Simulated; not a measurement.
**Bulk modulus of MoPt (model structure, started from the CuAu type, P4/mmm, No. 123, 2 atoms in the cell) at several levels of theory**

No measured value is used here.

```csv
level (code),value (GPa),cell (Å³/atom)
LDA,318,14.65
PBE,272,15.41
PBEsol,302,14.90
r²SCAN,293,15.15
```

The crystal itself was run without spin with r²SCAN; a magnetic state was not tried in these runs. Density-functional levels without +SOC have no spin–orbit coupling. LDA, PBE, PBEsol, r²SCAN: the run has no spin polarisation, so it can have missed a magnetic state. LDA, PBE, PBEsol, r²SCAN: the bulk modulus is −V dP/dV from two relaxed cells at ±2 % in volume. Each level is taken at its own relaxed cell. Cutoffs differ between the levels. The program's density-functional and Hartree–Fock values are scalar-relativistic unless marked +SOC, with PAW data made under PBE.

A model structure was made by putting elements into a prototype or built by hand; it is no filed structure, need not be a known phase, and can be a saddle point held by its symmetry.

The program is an electronic-structure code.
